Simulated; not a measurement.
# WS2, pressure series

Take WS2 (space group P6_3/mmc, No. 194; layered, stacked along the Cartesian z axis) as the base.

```xyz
6
Lattice="3.1147 0.0000 0.0000 -1.5574 2.6974 0.0000 0.0000 0.0000 11.7724" Properties=species:S:1:pos:R:3 pbc="T T T"
W      1.5574     0.8991     2.9431
W      0.0000     1.7983     8.8293
S      1.5574     0.8991    10.4014
S      0.0000     1.7983     4.5152
S      0.0000     1.7983     1.3709
S      1.5574     0.8991     7.2571
```

Cell and atoms are relaxed at each pressure.

The values are results of PBEsol-D3(BJ), no spin-orbit coupling, not measurements.

Candidates:
(a) pressure 3 GPa
(b) pressure −2 GPa
(c) pressure 5 GPa

For the base:

| Property | Result |
|---|---|
| Band gap | 0.65 eV |

Question: Order them by band gap, highest first.

Answer: (b) pressure −2 GPa (0.81 eV), (a) pressure 3 GPa (0.49 eV), (c) pressure 5 GPa (0.41 eV)

Spin-orbit coupling, missing from the scalar runs, can matter with W. Load acts through the strain it causes; cell and atoms are relaxed under it. Stability against distortions was not tested. Competing high-pressure phases were not computed.
